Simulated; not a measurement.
**SiS₂ (I-42d, No. 122, 6 atoms in the cell; start mp-7583; a measured phase of this formula has another space group)**

The numbers are results of dielectric-dependent PBEsol hybrid (plane waves, PAW), not measurements.

Numerical settings: plane-wave cutoff 460 eV, 6×6×6 k mesh, Fermi–Dirac smearing 0.01 eV, scalar-relativistic PAW data made under PBE.

Cell (relaxed with PBEsol):

```
CELL_PARAMETERS angstrom
     -2.75133     2.75133     4.30196
      2.75133    -2.75133     4.30196
      2.75133     2.75133    -4.30196
ATOMIC_POSITIONS crystal
  Si 0.75000 0.25000 0.50000
  Si 0.00000 0.00000 0.00000
  S  0.10015 0.12500 0.47515
  S  0.87500 0.35015 0.97515
  S  0.64985 0.62500 0.52485
  S  0.37500 0.89985 0.02485
```

For SiS₂ (I-42d, No. 122, 6 atoms in the cell; start mp-7583; a measured phase of this formula has another space group), the band gap is 4.16 eV (on the SCF k mesh) (indirect). The smallest direct gap on the k points sampled is 4.24 eV.

Note: cell and atoms aren't relaxed at this level (largest force component 0.22 eV/Å, pressure -1.2 GPa).

The computed numbers hold no vibrational or temperature effects.

A start named mp-… is a Materials Project structure, which need not be a measured phase.
